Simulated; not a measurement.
Consider the surface energy of the Pd(111) slab, the mean of its two faces. Reaction: 4 Pd (fcc) → cell A.

Cell A: a slab of Pd (fcc, Fm-3m) cut along (111), 4 atoms, hexagonal cell of 2.79 Å (6.7 Å²), symmetry P-3m1, 6.8 Å thick under 16 Å of vacuum, in-plane vectors held at the crystal's; planes from bottom to top: Pd × 4; all atoms within 0.5 Å of the crystal's sites, so no reconstruction; spin state with PBE: run without spin, k-point mesh 19×19×1.
```
CELL_PARAMETERS angstrom
      2.79000     0.00000     0.00000
      1.39500     2.41621     0.00000
      0.00000     0.00000    22.83409
ATOMIC_POSITIONS crystal
  Pd 0.33333 0.33333 0.35068
  Pd 0.66667 0.66667 0.45051
  Pd 0.00000 0.00000 0.54949
  Pd 0.33333 0.33333 0.64932
```

Reference: Pd (fcc, Fm-3m), 1 atom in the cell, a perfect crystal on lattice vectors that match the other cells', k-point mesh 19×19×20 on the run's own vectors.

Plane-wave PAW calculations with the program, its default PAW set, cutoff 420 eV, 500 eV for r2SCAN. The structures are at rest with PBE, within the held lattices; other levels are single points on them. Neutral cells; Fermi-Dirac smearing of at most 0.10 eV in the solids, energies taken to zero width. The lattices are those relaxed with PBE, so at other levels the solids can be strained, which adds to the spread. A dispersion term (D3(BJ), or D4 for r2SCAN) was computed beside these levels and is taken off wherever the name lacks it. Static lattices, no vibrational contributions. Values are for these cell sizes.

**Question.** What is the computed value (PBE)?

**Answer.** 1.34 J/m², for 4 Pd (fcc) → cell A.

**Question.** How does the value move with the functional?

**Answer.** 
```json
[
 {"Level": "PBE+D3(BJ)", "value (J/m²)": "2.09", "less PBE": "0.75"},
 {"Level": "r2SCAN+D4", "value (J/m²)": "1.76", "less PBE": "0.42"}
]
```

The levels span 0.75 J/m², from PBE (1.34) to PBE+D3(BJ) (2.09).
